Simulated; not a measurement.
The parent structure is NaCl in the rock salt structure (space group Fm-3m, No. 225; a = 5.696 Å). Axes: x, y, z lie along the cube axes.

Calculations: unnamed code, PBE, PAW, cutoff 420 eV, no SOC.

For the base:

```
Quantity                         Value
-----------------------------  -------
Shortest interatomic distance  2.848 Å
```

It is then changed as follows: a free-standing slab of 7 layers (14 atoms, 2 a layer) is cut normal to the z axis, with 15 Å of vacuum and the in-plane cell held at bulk.

Problem. How does this affect the gap character?

Solution. The gap character comes out as direct at Γ.

Problem. What happens to the excess energy per area of both faces?

Solution. The excess energy per area of both faces (slab less bulk energy over the cell's area: twice a surface energy) amounts to 0.29 J/m².

Problem. Estimate the effect on the shortest interatomic distance.

Solution. The shortest interatomic distance falls by 0.057 Å (2.848 Å → 2.791 Å).

The excess energy carries the mismatch between the slab's and the bulk's meshes. No phonon test of stability was made. k-point labels follow each cell's own Brillouin zone.
